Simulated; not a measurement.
Given:

End structure of the (110) surface of NbAs in its 1x1 cell (cut with top plane As + Nb, bottom plane As + Nb), outermost plane spacing 1.23 Å in the ideal cut:

```
CELL_PARAMETERS angstrom
      4.91263     0.00000     0.00000
      2.45632     5.87572     0.00000
      0.00000     0.00000    26.00000
ATOMIC_POSITIONS crystal
  As 0.07144 0.32924 0.30673
  Nb 0.48966 0.49238 0.32025
  As 0.58094 0.84820 0.35078
  Nb 0.00313 0.00471 0.36179
  As 0.58822 0.33330 0.40830
  Nb 0.99932 0.50044 0.40393
  As 0.07850 0.83373 0.45376
  Nb 0.49885 0.99367 0.45069
  As 0.08368 0.33264 0.50000
  Nb 0.49900 0.50201 0.50000
  As 0.58777 0.83373 0.54624
  Nb 0.00747 0.99368 0.54931
  As 0.57848 0.33330 0.59170
  Nb 0.00025 0.50043 0.59607
  As 0.07086 0.84820 0.64922
  Nb 0.49216 0.00471 0.63821
  As 0.09930 0.32924 0.69327
  Nb 0.51795 0.49237 0.67975
```

Slab: 18 atoms, As9Nb9, 9.8 Å thick at the start (thin: gaps and levels are the slab's own); k 8x7x1, smearing 0.1 eV, dipole-corrected; all atoms relaxed; start symmetry kept, larger cells not searched; no spin, no spin-orbit, no U.

Q: What is the computed surface energy (mean of both faces) (PBE)?

A: 1.87 J/m²

Q: What is the computed work function of the top face (PBE)?

A: 3.98 eV
